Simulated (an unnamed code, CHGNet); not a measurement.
For corundum In2O3 (high-pressure phase), the machine-learned potential CHGNet 0.3.0 (trained on PBE and PBE+U data) gives:

| Quantity | Value |
|---|---|
| equilibrium lattice constant a | 5.569 Å |
| lattice parameter c | 14.814 Å |

What does r²SCAN+rVV10 (PAW; the unnamed code) give for the same quantities?


- lattice constant a: 5.499 Å (shrinks by 1.3 %)
- lattice parameter c: 14.490 Å (drops by 2.2 %)

Changes are worked out from the printed values.

Unless a cell is named, each level is at its own relaxed cell (CHGNet 0.3.0 13.26, r²SCAN+rVV10 12.65 Å³/atom).

The unnamed code's density-functional and Hartree–Fock values are scalar-relativistic unless marked +SOC, with PAW data made under PBE.
